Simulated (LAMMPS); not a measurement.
MD of SiC (zinc blende) at zero pressure, 1000 atoms, as a crystal; each row is its own run.

Computed with classical MD, pair style tersoff, file SiC_1994.tersoff, run in LAMMPS.

| T (K) | volume (Å³/atom) |
|---|---|
| 200 | 9.9681 |
| 300 | 10.038 |
| 1300 | 10.519 |
| 1740 | 10.691 |
| 2180 | 10.848 |
| 3040 | 11.113 |
| 3480 | 11.222 |

Fit a straight line, y = a + b x, to these rows (x is the first column, y the second) and predict the run at x = 2610.

Least squares gives a = 9.9556 and b = 0.0003848. At x = 2610 the fit predicts 10.960 Å³/atom. The run itself gave 10.9881 ± 0.0008 Å³/atom, so the fit is 0.26 % low.

Caution (rows 200; 300): nuclei are classical, which matters for such light atoms.

Caution (rows 1300; 1740; 2180; 2610; 3040; 3480): a run this short can hold a crystal over, or a liquid under, the potential's own melting point, which these runs don't give.
